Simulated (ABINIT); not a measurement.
**ABINIT run on TiSi₂ (Cmcm, 6 atoms in the cell): self-consistent single point**

Level of theory: PBE, norm-conserving pseudopotentials (PseudoDojo nc-sr-05 PBE standard) (plane waves; ABINIT).

Input as run:

```
# TiSi2, PseudoDojo nc-sr-05 PBE standard
pp_dirpath "./"
pseudos "Ti.upf, Si.upf"
acell 7.0278635382 7.0278635382 3.5865610000 Angstrom
rprim
         0.2526651222   -0.9675537897    0.0000000000
         0.2526651222    0.9675537897    0.0000000000
         0.0000000000    0.0000000000    1.0000000000
natom 6
ntypat 2
znucl 22 14
typat 1 1 2 2 2 2
xred
         0.8968800000    0.1031200000    0.7500000000
         0.1031200000    0.8968800000    0.2500000000
         0.5582500000    0.4417500000    0.7500000000
         0.4417500000    0.5582500000    0.2500000000
         0.2496900000    0.7503100000    0.7500000000
         0.7503100000    0.2496900000    0.2500000000
ecut 42 Ha
ixc 11
occopt 7
tsmear 0.2 eV
nband 27
kptopt 1
ngkpt 7 7 7
nshiftk 1
shiftk 0 0 0
nstep 60
tolvrs 1.0e-12
prtwf 0
prtden 0
enunit 2
```

Output, abridged:

```
 Symmetries : space group Cm c m (# 63); Bravais oC (1-face-center ortho.)

 -outvars: echo values of preprocessed input variables --------
            acell      1.3280737386E+01  1.3280737386E+01  6.7776180489E+00 Bohr
             ecut      4.20000000E+01 Hartree
           enunit           2
              ixc          11
         kptrlatt        7    0    0      0    7    0      0    0    7
          kptrlen      4.69781079E+01
            natom           6
            nband          27
            ngfft          80      80      40
             nkpt          64
            nstep          60
             nsym           8
           ntypat           2
           occopt           7
            rprim      2.5266512220E-01 -9.6755378970E-01  0.0000000000E+00
                       2.5266512220E-01  9.6755378970E-01  0.0000000000E+00
                       0.0000000000E+00  0.0000000000E+00  1.0000000000E+00
          spgroup          63
           tolvrs      1.00000000E-12
           tsmear      7.34986508E-03 Hartree
            typat      1  1  2  2  2  2
             xred      8.9688000000E-01  1.0312000000E-01  7.5000000000E-01
                       1.0312000000E-01  8.9688000000E-01  2.5000000000E-01
                       5.5825000000E-01  4.4175000000E-01  7.5000000000E-01
                       4.4175000000E-01  5.5825000000E-01  2.5000000000E-01
                       2.4969000000E-01  7.5031000000E-01  7.5000000000E-01
                       7.5031000000E-01  2.4969000000E-01  2.5000000000E-01
            znucl       22.00000   14.00000

== DATASET  1 ==================================================================

 Exchange-correlation functional for the present dataset will be:
  GGA: Perdew-Burke-Ernzerhof functional - ixc=11
 Citation for XC functional:
  J.P.Perdew, K.Burke, M.Ernzerhof, PRL 77, 3865 (1996)

 Real(R)+Recip(G) space primitive vectors, cartesian coordinates (Bohr,Bohr^-1):
 R(1)=  3.3555791-12.8498278  0.0000000  G(1)=  0.1490056 -0.0389110  0.0000000
 R(2)=  3.3555791 12.8498278  0.0000000  G(2)=  0.1490056  0.0389110  0.0000000
 R(3)=  0.0000000  0.0000000  6.7776180  G(3)=  0.0000000  0.0000000  0.1475445
 Unit cell volume ucvol=  5.8448299E+02 bohr^3
 Angles (23,13,12)=  9.00000000E+01  9.00000000E+01  1.50729447E+02 degrees

 getcut: wavevector=  0.0000  0.0000  0.0000  ngfft=  80  80  40
         ecut(hartree)=     42.000   => boxcut(ratio)=   2.02299

12 -101130 2 -1 1586                          pspcod,pspxc,lmax,lloc,mmax
     nproj     2     2     2

12 -101130 2 -1 1510                          pspcod,pspxc,lmax,lloc,mmax
     nproj     2     2     2

   2.66943017E+03                                ecore*ucvol(ha*bohr**3)

_setup2: Arith. and geom. avg. npw (full set) are    7599.478    7599.469

--- !BeginCycle
solver: {iscf: 7, nstep: 60, nline: 4, wfoptalg: 0, }
tolerances: {tolvrs: 1.00E-12, }
...

     iter   Etot(hartree)      deltaE(h)  residm     vres2
 ETOT  1  -135.35460311877    -1.354E+02 1.285E-01 1.484E+03
 ETOT  2  -133.66320065569     1.691E+00 1.179E-01 2.651E+04
 ETOT  3  -135.67485464643    -2.012E+00 1.583E-02 1.072E+03
 ETOT  4  -135.75675279538    -8.190E-02 1.200E-02 4.700E+01
 ETOT  5  -135.76132642245    -4.574E-03 3.691E-03 6.121E-01
 ETOT  6  -135.76148120246    -1.548E-04 6.089E-03 7.423E-03
   [... 10 lines left out ...]
 ETOT 17  -135.76149903798    -1.123E-11 3.485E-04 7.878E-10
 ETOT 18  -135.76149903797     3.240E-12 4.590E-04 1.178E-10
 ETOT 19  -135.76149903798    -2.586E-12 3.251E-04 1.999E-12
 ETOT 20  -135.76149903797     2.188E-12 4.688E-04 5.449E-12
 ETOT 21  -135.76149903798    -4.320E-12 3.166E-04 1.391E-13

 At SCF step   21       vres2   =  1.39E-13 < tolvrs=  1.00E-12 =>converged.

 Cartesian components of stress tensor (hartree/bohr^3)
  sigma(1 1)=  2.13830039E-05  sigma(3 2)=  0.00000000E+00
  sigma(2 2)=  2.33182770E-05  sigma(3 1)=  0.00000000E+00
  sigma(3 3)=  2.59313992E-05  sigma(2 1)=  0.00000000E+00

 ----iterations are completed or convergence reached----

 reduced coordinates (array xred) for    6 atoms
       0.896880000000      0.103120000000      0.750000000000
       0.103120000000      0.896880000000      0.250000000000
       0.558250000000      0.441750000000      0.750000000000
       0.441750000000      0.558250000000      0.250000000000
       0.249690000000      0.750310000000      0.750000000000
       0.750310000000      0.249690000000      0.250000000000
 cartesian forces (eV/Angstrom) at end:
    1     -0.00000000000000     0.03681832701699    -0.00000000000000
    2     -0.00000000000000    -0.03681832701699     0.00000000000000
    3     -0.00000000000000    -0.12402811454900    -0.00000000000000
    4     -0.00000000000000     0.12402811454900    -0.00000000000000
    5     -0.00000000000000     0.01008653337584    -0.00000000000000
    6     -0.00000000000000    -0.01008653337584    -0.00000000000000
 frms,max,avg= 4.3256728E-02 1.2402811E-01   0.000E+00  0.000E+00  0.000E+00 e/A
 length scales= 13.280737386491 13.280737386491  6.777618048888 bohr
              =  7.027863538200  7.027863538200  3.586561000000 angstroms
 Fermi (or HOMO) energy (hartree) =   0.35284   Average Vxc (hartree)=  -0.42197
 Eigenvalues (hartree) for nkpt=  64  k points:
 kpt#   1, nband= 27, wtk=  0.00292, kpt=  0.0000  0.0000  0.0000 (reduced coord)
  -1.73684   -1.73653   -0.86770   -0.86638   -0.86594   -0.86594   -0.86504   -0.86470
  -0.12370   -0.04428    0.04188    0.22901    0.24089    0.24725    0.25799    0.26114
   0.27565    0.27665    0.27674    0.37009    0.37606    0.38275    0.38539    0.40228
   0.40503    0.42824    0.44736
      occupation numbers for kpt#   1
   2.00000    2.00000    2.00000    2.00000    2.00000    2.00000    2.00000    2.00000
   2.00000    2.00000    2.00000    2.00000    2.00000    2.00000    2.00000    2.00000
   2.00000    2.00000    2.00000    0.00090    0.00001    0.00000    0.00000    0.00000
   0.00000    0.00000    0.00000
 prteigrs : prtvol=0 or 1, do not print more k-points.

 Fermi (or HOMO) energy (eV) =   9.60119   Average Vxc (eV)= -11.48235
 Eigenvalues (   eV  ) for nkpt=  64  k points:
 kpt#   1, nband= 27, wtk=  0.00292, kpt=  0.0000  0.0000  0.0000 (reduced coord)
 -47.26187  -47.25333  -23.61140  -23.57540  -23.56343  -23.56339  -23.53886  -23.52973
  -3.36598   -1.20488    1.13968    6.23166    6.55502    6.72788    7.02022    7.10596
   7.50071    7.52809    7.53038   10.07071   10.23318   10.41520   10.48693   10.94655
  11.02134   11.65289   12.17338
 prteigrs : prtvol=0 or 1, do not print more k-points.

--- !EnergyTerms
comment             : Components of total free energy in Hartree
kinetic             :  5.36737326756799E+01
hartree             :  3.29403994866204E+01
xc                  : -2.39069909694049E+01
Ewald energy        : -9.66523005836656E+01
psp_core            :  4.56716483010886E+00
local_psp           : -1.09672478167103E+02
non_local_psp       :  3.29015325960072E+00
internal            : -1.35760319468163E+02
'-kT*entropy'       : -1.17956981436564E-03
total_energy        : -1.35761499037978E+02
total_energy_eV     : -3.69425826373143E+03
band_energy         : -1.31549689179937E+01
...

-Cartesian components of stress tensor (GPa)         [Pressure= -6.9269E-01 GPa]
- sigma(1 1)=  6.29109589E-01  sigma(3 2)=  0.00000000E+00
- sigma(2 2)=  6.86047280E-01  sigma(3 1)=  0.00000000E+00
- sigma(3 3)=  7.62927975E-01  sigma(2 1)=  0.00000000E+00

 Calculation completed.
```

The run converged in 21 iterations.

The starting cell comes from a database of computed structures (which also holds hypothetical and non-ambient phases and stackings), without a prior relaxation at this level. Its lattice was rescaled by a random factor within 2.5 % of one. Spin polarisation is off.

Cost on one core of a shared machine: roughly 10 min.
